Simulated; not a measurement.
Results of G0W0@PBEsol (hard PAW, contour deformation) for SnF₄ (I4/mmm, No. 139).

The cell has the measured lattice parameters. Conventional cell: a = 4.0500 Å, b = 4.0500 Å, c = 7.9300 Å, α = 90.00°, β = 90.00°, γ = 90.00°.

One run with a 8×8×8 mesh, response cutoff 100 eV and 271 empty bands, not extrapolated in mesh or basis; no spin–orbit coupling.

Highest filled and lowest empty level by k point (fractions of the reciprocal vectors of the cell (-2.025 2.025 3.965) (2.025 -2.025 3.965) (2.025 2.025 -3.965) Å; eV from the valence maximum of each method):

```tsv
k	PBEsol filled	PBEsol empty	QP filled	QP empty
0 0 0	-0.23	3.32	-0.22	6.69
0 0 0.125	-0.23	3.81	___	___
0 0.125 0.375	-0.06	7.17	___	___
0.125 0.25 0.25	-0.10	7.17	___	___
0.125 0.375 0.25	-0.11	6.69	___	___
0.125 -0.125 0.25	-0.40	5.38	___	___
0.125 -0.125 0.375	-0.20	6.49	___	___
0.25 -0.25 0.25	-0.40	5.94	___	___
```

Q: Fill in the missing entries.

A: 
- 0 0 0.125, QP filled: -0.22
- 0 0 0.125, QP empty: 7.25
- 0 0.125 0.375, QP filled: -0.07
- 0 0.125 0.375, QP empty: 11.14
- 0.125 0.25 0.25, QP filled: -0.11
- 0.125 0.25 0.25, QP empty: 11.14
- 0.125 0.375 0.25, QP filled: -0.11
- 0.125 0.375 0.25, QP empty: 10.57
- 0.125 -0.125 0.25, QP filled: -0.40
- 0.125 -0.125 0.25, QP empty: 9.09
- 0.125 -0.125 0.375, QP filled: -0.22
- 0.125 -0.125 0.375, QP empty: 10.40
- 0.25 -0.25 0.25, QP filled: -0.44
- 0.25 -0.25 0.25, QP empty: 9.81

Note: filled d or f shells below the valence bands can shift G0W0 gaps through exchange with them, which wasn't tested here; cell and atoms aren't relaxed at this level.

The program is a quantum-chemistry and plane-wave code.
